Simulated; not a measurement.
Starting structure for OH on the 1x1 (100) surface of monoclinic HfO2 (cut with top plane 2 O), one in a 1x1 cell, started at the site 'bridge O-O (span 5.3 Å)'.

Host crystal: monoclinic HfO2, with a band gap (PBE, scalar-relativistic without spin-orbit coupling).

```xyz
26
Lattice="5.2120 0.0000 0.0000 0.0000 5.3525 0.0000 0.0000 0.0000 28.5000" Properties=species:S:1:pos:R:3 pbc="T T T"
O      0.9709     4.6213     9.5845
O      1.6351     1.9450     9.5845
Hf     0.3801     0.8579    10.6268
Hf     2.2259     3.5341    10.6268
O      3.8514     4.8211    11.3841
O      3.9666     2.1448    11.3841
O      1.2676     2.3508    12.0762
O      1.3384     5.0271    12.0762
Hf     2.8852     0.9369    12.8417
Hf     4.9328     3.6131    12.8417
O      3.4765     2.6859    13.8904
O      4.3415     0.0097    13.8904
O      0.8705     3.6102    14.6096
O      1.7355     0.9340    14.6096
Hf     0.2792     0.0068    15.6583
Hf     2.3268     2.6831    15.6583
O      3.8736     3.9453    16.4238
O      3.9444     1.2691    16.4238
O      1.2454     1.4751    17.1159
O      1.3606     4.1513    17.1159
Hf     2.9861     0.0858    17.8732
Hf     4.8320     2.7620    17.8732
O      3.5769     1.6749    18.9155
O      4.2411     4.3511    18.9155
O      1.3030     0.3368    19.6355
H      1.8530     0.3368    20.4356
```

These are PBE (plane waves to 420 eV, PAW) values and carry that method's errors.

Model: 26-atom slab, 9.3 Å thick at the start under the adsorbate (thin: gaps and levels are the slab's own), 4x4x1 mesh, Fermi-Dirac 0.01 eV, dipole correction, 12 atoms held, the rest relaxed; no symmetry held; spin-polarised, no spin-orbit, no U, no dispersion correction. Held atoms (counted from 1): 1, 2, 3, 4, 5, 6, 7, 8, 9, 10, 11, 12.

### Question
Which atoms move most when this structure relaxes, how far, and what energy is gained?

### Answer
the energy falls by 0.66 eV. The run ends with a moment of 1.0 μB a cell, a value that depends on the mesh. At the end it is bonded to Hf. In PBE it is, or lies within 0.03 eV of, the lowest of the starts that converged. Moves over a fifth of the largest (Å, atoms counted from 1):

```csv
atom,Δx,Δy,Δz
O25,0.28,-0.73,-0.08
H26,-0.30,-0.48,0.05
O23,0.29,-0.13,0.10
Hf21,-0.09,-0.06,0.23
O24,0.01,-0.19,0.18
```

Path of the relaxation:

```tsv
step	E − E_final (eV)	largest force component (eV/Å)
1	0.657	2.055
3	0.202	0.697
5	0.111	1.043
7	0.049	0.798
8	0.015	0.117
10	0.005	0.158
12	0.001	0.082
14	0.000	0.029
```
